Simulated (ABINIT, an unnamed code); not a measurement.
An ABINIT input for a self-consistent single point of Cu3Au (Pm-3m, 4 atoms in the cell) (DFT, PBE, plane waves, PAW (JTH v2.0 PBE PAW)):

```
# Cu3Au, JTH v2.0 PBE PAW
pp_dirpath "./"
pseudos "Cu.GGA_PBE-JTH.xml, Au.GGA_PBE-JTH.xml"
acell 7.1943933366 7.1943933366 7.1943933366
rprim
         1.0000000000    0.0000000000    0.0000000000
         0.0000000000    1.0000000000    0.0000000000
         0.0000000000    0.0000000000    1.0000000000
natom 4
ntypat 2
znucl 29 79
typat 1 1 1 2
xcart
         0.0000000000    1.9035545000    1.9035545000
         1.9035545000    0.0000000000    1.9035545000
         1.9035545000    1.9035545000    0.0000000000
         0.0000000000    0.0000000000    0.0000000000
      Angstrom
ecut 816 eV
pawecutdg 1633 eV
pawxcdev 0
occopt 7
tsmear 0.00999582
nband 43
kptopt 1
ngkpt 9 9 9
nshiftk 1
shiftk 0 0 0
nstep 100
tolvrs 1.0e-11
prtwf 0
prtden 0
enunit 1
```

### Question
Write the same calculation as an input for the unnamed code.

### Answer
This is the input that was run; spellings and numerical settings could be chosen otherwise.

Unnamed-code input:
```yaml
crystal:
  lattice:
    - [3.80710900, 0.00000000, 0.00000000]
    - [0.00000000, 3.80710900, 0.00000000]
    - [0.00000000, 0.00000000, 3.80710900]
  atoms:
    - { symbol: Cu, position_ang: [0.00000000, 1.90355450, 1.90355450] }
    - { symbol: Cu, position_ang: [1.90355450, 0.00000000, 1.90355450] }
    - { symbol: Cu, position_ang: [1.90355450, 1.90355450, 0.00000000] }
    - { symbol: Au, position_ang: [0.00000000, 0.00000000, 0.00000000] }
kpoints:
  mp_grid: { grid: [9, 9, 9] }
hamiltonian:
  xc: pbe
  pseudopotentials: { paw: { folder: ./paw }, kind: paw }
scf:
  occupations: { method: gaussian, width: 0.272 }
output:
  forces: true
  eigenvalues: true
  stress: true
```

Basis settings and potentials, where a program has them, do not carry over. This input uses DFT, PBE, plane waves, PAW files. Both were run: pressure -3.07 GPa in ABINIT and -2.95 in the unnamed code. The unnamed code's pressure is the one without its finite-basis correction.

On the unnamed code: the starting cell comes from a database of computed structures (which also holds hypothetical and non-ambient phases and stackings), without a prior relaxation at this level. Its lattice was rescaled by a random factor within 2.5 % of one. Spin polarisation is off.

On ABINIT: the starting cell comes from a database of computed structures (which also holds hypothetical and non-ambient phases and stackings), without a prior relaxation at this level. Its lattice was rescaled by a random factor within 2.5 % of one. Spin polarisation is off. With a pressure of about -3 GPa the cell is away from its equilibrium volume at this level.
